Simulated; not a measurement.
## Element substitutions in MnGe

The parent structure is MnGe (space group P2_13, No. 198; a = 4.679 Å; ferromagnetic; a cell from a computed database, its experimental status unchecked).

Each row replaces one element on all its sites; cell and atoms are relaxed.

Calculations: PBEsol (PAW, no spin-orbit coupling).

```tsv
variant	density	shortest interatomic distance
base	8.27 g/cm³	2.384 Å
Mn → Cd	7.44 g/cm³	2.889 Å
Ge → Si	6.17 g/cm³	2.259 Å
Ge → C	7.14 g/cm³	1.916 Å
```

Other magnetic orders, which the real material may have, were not ruled out. Stability against distortions was not tested. As relaxed here, CdGe and MnC are hypothetical phases, not in the database extracts checked. Starting moments died away, wholly or in part, for Ge → C; another magnetic solution may exist. Spin-polarised in the final run: base and MnSi; the other runs are not.
